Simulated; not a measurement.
Consider MgSe in the rock salt structure (space group Fm-3m, No. 225; a = 5.508 Å). Axes: x, y, z lie along the cube axes.

All numbers come from Kohn–Sham DFT with the PBE functional, run with PAW and 420 eV plane waves, without spin-orbit coupling.

For the base:

* **Band gap**: 1.77 eV
* **Valence-band top at Γ**: 0.00, 0.00, 0.00 eV

Modification: biaxial strain −2.00 %, plane normal [001], relaxed out of plane (Cartesian); in-plane vectors clamped, the third vector and the atoms free.

**Question.** Predict the new band gap and valence-band top at Γ.

**Answer.** The band gap drops by 0.09 eV to 1.68 eV; the valence-band top at Γ (three highest levels, from the VBM) changes from 0.00, 0.00, 0.00 eV to 0.00, -0.15, -0.15 eV.

Stability against distortions was not tested.
